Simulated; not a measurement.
## TaS2, point defects

Start from a 27-atom supercell of TaS₂ in the CdI2 type structure (space group P-3m1, No. 164; a = 3.275 Å, c = 5.588 Å; layered, stacked along the Cartesian z axis) at its relaxed geometry. This is the undistorted 1T phase, held at full symmetry; real 1T-TaS₂ distorts into a charge-density wave, so the displacements around a defect may include part of that distortion of the host.

One neutral defect a cell, atoms relaxed at fixed cell.

Computed with PBEsol-D3(BJ), no SOC, earlier PAW set.

| variant | largest displacement of a host atom from its site in the perfect cell | pressure |
|---|---|---|
| perfect supercell | – | 0.0 GPa |
| Li interstitial (started 2.26 Å from the nearest host atom), symmetric start | 0.21 Å | 1.9 GPa |
| Ta vacancy, symmetric start | 0.12 Å | 1.2 GPa |
| Ta on a S site (antisite) | 0.23 Å | -1.2 GPa |

The cell is small, so the values are those of an ordered compound at a high defect concentration; dilute-limit values will differ. Defects with a symmetric start kept the site's symmetry and may sit on a saddle; the others started slightly shaken. All final runs are without spin polarisation. An odd electron count without spin: TaS2.
